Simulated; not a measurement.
**Response to strain in GaN**

The parent structure is GaN in the zinc blende structure (space group F-43m, No. 216; a = 4.455 Å). Axes: x, y, z lie along the cube axes.

Strains are applied to the cell and any free atomic positions relax; under biaxial strain the out-of-plane vector relaxes too.

Computed with plane-wave PAW DFT at the LDA level (unnamed code 420 eV), no spin-orbit coupling.

Candidates:
(a) biaxial strain −0.42 %, plane normal [111], relaxed out of plane
(b) biaxial strain −1.67 %, plane normal [111], relaxed out of plane
(c) biaxial strain −0.83 %, plane normal [111], relaxed out of plane
(d) biaxial strain +2.50 %, plane normal [111], relaxed out of plane

Task: Order them by out-of-plane strain, highest first.

Result: (b) biaxial strain −1.67 %, plane normal [111], relaxed out of plane (+0.78 %), (c) biaxial strain −0.83 %, plane normal [111], relaxed out of plane (+0.39 %), (a) biaxial strain −0.42 %, plane normal [111], relaxed out of plane (+0.19 %), (d) biaxial strain +2.50 %, plane normal [111], relaxed out of plane (-1.09 %)

No phonon test of stability was made. This is not the structure that GaN has at room temperature and ambient pressure.
